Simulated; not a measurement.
# NH3 on the 1x1 (10-10) surface of wurtzite ZnO (cut with top plane O + Zn), one in a 2x1 cell, started at the site 'over O at depth 0.9 Å'

Host crystal: wurtzite ZnO, with a band gap (PBE, scalar-relativistic without spin-orbit coupling).

These are PBE (plane waves to 420 eV, PAW) values and carry that method's errors.

Model: 36-atom slab, 9.4 Å thick at the start under the adsorbate (thin: gaps and levels are the slab's own), 3x4x1 mesh, Fermi-Dirac 0.01 eV, dipole correction, 16 atoms held, the rest relaxed; no symmetry held; no spin, no spin-orbit, no U, no dispersion correction. At the end it is bonded to Zn. In PBE it is, or lies within 0.03 eV of, the lowest of the starts that converged.

```json
{
  "adsorption energy against NH3(g)": "-1.03 eV",
  "change_of_the_step_from_the_bottom_to_the_top_vacuum_level_against_the_clean_slab": "-2.07 eV",
  "energy_released_by_relaxation": "2.46 eV",
  "height of the binding atom over the mean of the host atoms within 0.3 Å of the top one": "1.697 Å",
  "nearest_host_atoms_of_the_binding_atom": "Zn at 2.09 Å, O at 2.74 Å, O at 3.15 Å",
  "largest_move_of_a_host_atom": "0.37 Å",
  "note": "in the relaxation the adsorbate left its starting site by 1.7 Å",
  "cost": "around 60 core-minutes (rough)"
}
```

A negative adsorption energy means that the adsorbate is more stable on the surface than in its reference.
